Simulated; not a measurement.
Start from TaN in the rock salt structure (space group Fm-3m, No. 225; a = 4.4170 Å).

The other end (x = 1) is VN in the rock salt structure (space group Fm-3m, No. 225): 8.72 Å³/atom, gap zero.

Level of theory: PBE, PAW, 420 eV (spin-orbit coupling left out).

For the base:

| Quantity | Result |
|---|---|
| Shortest interatomic distance | 2.209 Å |
| Magnetic state | not spin-polarised |

Now apply this change: V replaces 25.0 % of the Ta, ordered in a cell of 8 atoms (starting symmetry P4/mmm) and fully relaxed.

Starting cell:

```
Ta3VN4
1.0
    0.00000    -2.17291    -2.17291
    0.00000    -2.17291     2.17291
   -8.69166     0.00000     0.00000
N Ta V
4 3 1
Cartesian
  0.00000   0.00000   0.00000
 -6.51874  -2.17291   0.00000
 -4.34583  -2.17291   2.17291
 -2.17291  -2.17291   0.00000
 -6.51874   0.00000   0.00000
 -4.34583  -2.17291   0.00000
 -2.17291  -2.17291   2.17291
  0.00000  -2.17291   0.00000
```

Question: Predict the new shortest interatomic distance and magnetic state.

Answer: The shortest interatomic distance shrinks by 0.119 Å (2.209 Å → 2.090 Å); the magnetic state changes from not spin-polarised to ferromagnetic.

The magnetic state is the one reached from the starting moments; the real material's order can differ, and small cells can't hold many antiferromagnetic ones. These are small ordered cells, not random alloys; other orderings at the same x differ. No phonon test of stability was made. Starting moments died away, wholly or in part, for Ta → V; another magnetic solution may exist. Spin-polarised in the final run: Ta3VN4; the other runs are not. This is not the structure that TaN has at room temperature and ambient pressure.
